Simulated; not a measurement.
Data:

```yaml
crystal:
  lattice:
    - [4.11353, -1.24437, 0.00000]
    - [4.11353, 1.24437, 0.00000]
    - [-0.74997, 0.00000, 4.26691]
  atoms:
    - { symbol: Cu, position: [0.87632, 0.87632, 0.62185] }
    - { symbol: Ni, position: [0.37254, 0.37254, 0.11493] }
    - { symbol: Ni, position: [0.62746, 0.62746, 0.88507] }
    - { symbol: Cu, position: [0.12368, 0.12368, 0.37815] }
```

Spin-polarised, with starting moments of sign Cu0 Ni+ Ni+ Cu0.

Calculations: r2SCAN/PAW, no spin-orbit coupling. k-mesh 14×14×8 (Γ-centred); smearing 0.05 eV (Fermi–Dirac).

Problem. Predict the largest site moment and band gap.

Solution. 
- Largest site moment = 0.52 μB
- Band gap = zero

Other magnetic orders, which the real material may have, were not ruled out. These are small ordered cells, not random alloys; other orderings at the same x differ. Stability against distortions was not tested. The cell was made from Ni by this change: x(Cu) = 0.5, 4 atoms, C2/m.
